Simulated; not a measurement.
We consider fluorite AuAl2, described by PBE (PAW).

Settings: plane-wave cutoff 520 eV, 18×18×18 k mesh, Fermi–Dirac smearing of a width set by the program, scalar-relativistic PAW data made under PBE.

Computed at the level's own relaxed cell.

Elastic tensor (GPa, Voigt notation, ions relaxed):

```
  139.1    87.6    87.6     0.0     0.0     0.0
   87.6   139.1    87.6     0.0     0.0     0.0
   87.6    87.6   139.1     0.0     0.0     0.0
    0.0     0.0     0.0    48.9     0.0     0.0
    0.0     0.0     0.0     0.0    48.9     0.0
    0.0     0.0     0.0     0.0     0.0    48.9
```

Worked from these constants: the tetragonal shear constant is C′ = (C11 − C12)/2 = 25.8 GPa against C44 = 48.9 GPa, so the tetragonal shear is the softer. The Zener ratio C44/C′ is 1.90 (1 for an isotropic solid), and the Cauchy pressure C12 − C44 is 38.7 GPa. With C11 + 2C12 = 314.3 GPa all three Born conditions hold; they don't test modes at the zone boundary.

Spin–orbit coupling is not included; it can shift volumes and moduli of such heavy elements.

Computed values are for the static lattice.
